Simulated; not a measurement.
A thermal frame of free sheet of monolayer 1H MoTe2, cell Te40Mo20, with vacuum along z. Method: PBE, large-core Te (plane waves, PAW).

```json
{
 "plane_wave_cutoff": "420 eV",
 "k-points": "Γ only",
 "spin": "not polarised; no spin-orbit coupling"
}
```

A check of the k-sampling: on the last frame of the same run a denser mesh moved the PBE, large-core Te forces by 0.013 eV/Å rms and the free energy by 5 meV/atom.

```xyz
60
Lattice="17.7756 0.0000 0.0000 -7.1102 12.3153 0.0000 0.0000 0.0000 16.6158" Properties=species:S:1:pos:R:3:forces:R:3 pbc="T T T"
Mo    0.2578    2.1102    8.2620  -0.224  -0.884   0.747
Te    1.9738    1.0950   10.1520  -0.024  -0.040  -0.300
Te    2.0501    0.9667    6.4734  -0.752   0.457  -0.455
Mo   -1.6491    5.0584    8.3039  -0.151   0.260  -0.800
Te    0.0909    4.1026   10.1619   0.811   0.130  -0.496
Te    0.2575    4.1121    6.5607  -0.149   0.623  -0.655
Mo   -3.5739    8.1655    8.3481   0.567   0.132  -0.845
Te   -1.7326    7.1175   10.1171  -0.236   0.129   0.060
Te   -1.7312    7.1319    6.4726   0.049  -0.051   0.810
Mo   -5.1823   11.3607    8.3375   0.757  -0.688  -0.384
Te   -3.5976   10.1731   10.2163   0.763   0.346  -0.689
Te   -3.4275   10.0844    6.4125  -0.585   0.673   0.529
Mo    3.7352    2.0450    8.2380  -0.250  -0.098   1.631
Te    5.5199    0.9371   10.0174  -0.130   0.095   0.078
Te    5.4228    0.9658    6.5414   0.712  -0.169  -1.241
Mo    1.9873    5.2343    8.3397  -0.250  -0.931   0.424
Te    3.8880    4.0788   10.0662  -0.813   0.206   0.128
Te    3.7888    4.0805    6.5327  -0.316   0.747  -0.400
Mo    0.0504    8.1608    8.3924   0.349  -0.140  -1.510
Te    1.8153    7.1816   10.2280   0.325   0.055  -0.020
Te    1.8464    7.2535    6.5262   0.257  -0.295   0.305
Mo   -1.7610   11.1902    8.2168   0.560  -0.399   0.858
Te    0.0931   10.2566   10.0105  -0.009   0.349   0.334
Te    0.1140   10.1422    6.3986  -0.165   0.331   0.784
Mo    7.2910    2.0146    8.2151  -0.014   0.380   0.293
Te    9.1081    0.9546   10.0061  -0.246   0.204   0.109
Te    9.0764    1.0752    6.4827   0.057  -0.790  -0.750
Mo    5.5824    5.1459    8.2780   0.526  -0.312  -0.495
Te    7.3538    4.0385   10.0252  -0.235  -0.067   0.350
Te    7.3866    4.0609    6.2937  -0.675   0.097   0.965
Mo    3.6192    8.1906    8.4227   0.468   0.174  -0.476
Te    5.5206    7.1503   10.1864  -0.217   0.251  -0.760
Te    5.4147    7.1762    6.4757  -0.016   0.361   0.567
Mo    1.9585   11.2367    8.1993  -0.777   0.290   0.941
Te    3.6923   10.3186   10.2150  -0.132  -0.244  -1.019
Te    3.7032   10.2147    6.5332   0.224  -0.499  -0.574
Mo   10.9058    1.9761    8.2358  -0.176   1.014   0.287
Te   12.6849    1.0142   10.0869  -0.406   0.110  -0.130
Te   12.5712    1.0023    6.3887   0.410  -0.132  -0.027
Mo    9.0348    5.0867    8.2321   0.571  -0.053  -0.306
Te   10.8750    4.1065   10.0232   0.010  -0.341  -0.365
Te   10.9305    4.1411    6.3814  -0.605  -0.567   0.423
Mo    7.2222    8.2936    8.2617  -0.805  -0.463  -0.065
Te    8.9430    7.1582   10.0369   0.070   0.025   0.274
Te    8.9900    7.1837    6.5403  -0.513  -0.019  -1.156
Mo    5.4847   11.2930    8.2437  -0.228   0.067   0.058
Te    7.0830   10.2715   10.0964   1.209   0.175  -0.004
Te    7.2413   10.2917    6.3270  -0.236  -0.144   0.470
Mo   14.3265    2.1083    8.2213   0.209  -0.328   0.732
Te   16.1526    1.0989   10.0205  -0.075  -0.223  -0.214
Te   16.1772    1.0877    6.4795   0.113   0.175  -0.281
Mo   12.6735    5.1055    8.1787  -0.463   0.919   0.565
Te   14.3763    4.1990   10.1051  -0.432  -0.875  -0.060
Te   14.3700    3.9877    6.3803   0.450   1.010  -0.226
Mo   10.6728    8.2365    8.2558   1.050  -0.143   0.089
Te   12.4050    7.1637   10.0633   0.136  -0.334   0.044
Te   12.4280    7.2774    6.4004   0.509  -0.557   0.479
Mo    8.9051   11.3419    8.1896   0.322  -0.330   0.912
Te   10.7299   10.2944    9.9624  -0.528   0.405   0.787
Te   10.8635   10.3542    6.5185  -0.652  -0.075  -0.332
```

### Question
At which temperature was this frame sampled?
A) 490 K
B) 170 K
C) 840 K
D) 290 K

### Answer
D, 290 K. The rms force component is 0.52 eV/Å.
